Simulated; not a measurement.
CsCl-type PdIn, treated with PBEsol (plane waves, PAW).

Settings: plane-wave cutoff 520 eV, 20×20×20 k mesh, Fermi–Dirac smearing 0.098 eV (set by the program), scalar-relativistic PAW data made under PBE.

Computed at the level's own relaxed cell.

Elastic tensor (GPa, Voigt notation, ions relaxed):

```
  156.6   126.0   126.0     0.0     0.0     0.0
  126.0   156.6   126.0     0.0     0.0     0.0
  126.0   126.0   156.6     0.0     0.0     0.0
    0.0     0.0     0.0    57.0     0.0     0.0
    0.0     0.0     0.0     0.0    57.0     0.0
    0.0     0.0     0.0     0.0     0.0    57.0
```

**Question.** Work out the Voigt, Reuss and Hill averages of the bulk and shear moduli, Young's modulus and Poisson's ratio from the printed constants.

**Answer.** K_V = [C11 + C22 + C33 + 2(C12 + C13 + C23)]/9 = [469.8 + 2 × 378.0]/9 = 136.2 GPa. G_V = [469.8 − 378.0 + 3 × 171.0]/15 = 40.3 GPa. From the compliances S = C⁻¹, K_R = 136.2 and G_R = 27.3 GPa. Hill means: K = 136.2, G = 33.8 GPa. E = 9KG/(3K + G) = 94 GPa, ν = (3K − 2G)/(6K + 2G) = 0.39, K/G = 4.03.

The computed numbers hold no vibrational or temperature effects.
